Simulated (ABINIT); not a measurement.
## Several settings converged on Ti (P-3m1, 2 atoms in the cell)

```yaml
crystal:
  lattice:
    - [1.46762, -2.54200, 0.00000]
    - [1.46762, 2.54200, 0.00000]
    - [0.00000, 0.00000, 4.65660]
  atoms:
    - { symbol: Ti, position: [0.33333, 0.66667, 0.26074] }
    - { symbol: Ti, position: [0.66667, 0.33333, 0.75000] }
```

Base method: LDA (PW92), norm-conserving pseudopotentials (PseudoDojo nc-sr-04 LDA standard) (plane waves; ABINIT).

Base settings: pseudos = [Ti.upf]; ecut = 42 Ha; occopt = 3; tsmear = 0.00367493 Ha; ngkpt = 6 6 3; nshiftk = 1; shiftk = 0 0 0; potentials = PseudoDojo nc-sr-04 LDA standard; nband = 17; kptopt = 2.

The count of work is k-points × plane waves × bands × iterations; it is no time. 

**The k-point mesh**

The second cell is the first with its lattice scaled by 0.98.

Only quantities that move along the ladder and can be compared are tabulated.

| ngkpt | free energy less the last step's (meV/atom) | energy of the compressed cell less the first (meV/atom) | pressure (GPa) | largest difference of a force vector from the last step's (eV/Å) | count of work / last |
|---|---|---|---|---|---|
| 2 2 1 | -393.45 | -73.15 | -14.22 | 0.149 | 0.055 |
| 3 3 2 | -38.22 | -40.92 | -9.39 | 0.105 | 0.17 |
| 4 4 2 | 15.74 | -28.99 | -7.73 | 0.074 | 0.33 |
| 5 5 3 | -12.43 | -31.61 | -8.11 | 0.031 | 0.61 |
| 6 6 3 | 0.00 | -28.56 | -7.67 | 0.000 | 1.0 |

Coarsest ngkpt that holds the pressure within 1 GPa of the last step, with all finer ones: 4 4 2, at 0.33 of the last step's count of work; the step before is off by 1.7 GPa.

Coarsest ngkpt that holds the forces within 0.02 eV/Å: not settled: the last two steps still differ by 0.031 eV/Å, over half the tolerance, so the ladder does not show it.

Coarsest ngkpt that holds the free energy within 5 meV/atom: not settled: the last two steps still differ by 12 meV/atom, over half the tolerance, so the ladder does not show it.

**Shifted k-point meshes**

In this ladder: shiftk = 0.5 0.5 0.5.

Only quantities that move along the ladder and can be compared are tabulated.

| ngkpt | free energy less the last step's (meV/atom) | pressure (GPa) | largest difference of a force vector from the last step's (eV/Å) | count of work / last |
|---|---|---|---|---|
| 2 2 1 | 636.75 | 2.73 | 1.334 | 0.037 |
| 3 3 2 | -28.30 | -8.09 | 0.178 | 0.23 |
| 4 4 3 | -0.01 | -8.37 | 0.024 | 0.61 |
| 5 5 3 | 0.00 | -8.32 | 0.000 | 1.0 |

Coarsest ngkpt that holds the pressure within 0.2 GPa of the last step, with all finer ones: 4 4 3; the step before is off by 0.23 GPa.

Coarsest ngkpt that holds the forces within 0.02 eV/Å: not settled: the last two steps still differ by 0.024 eV/Å, over half the tolerance, so the ladder does not show it.

Coarsest ngkpt that holds the free energy within 1 meV/atom of the last step, with all finer ones: 4 4 3; the step before is off by 28 meV/atom.

On the base run: the starting cell has typed, rounded lattice constants, without a prior relaxation at this level. Its lattice was rescaled by up to half a per cent. One atom was moved a little off its site on purpose. Spin polarisation is off. In the base run, with a pressure of about -8 GPa the cell is away from its equilibrium volume at this level. Without a gap this mesh is coarse (it stands for a supercell whose shortest vector is 14 Å).
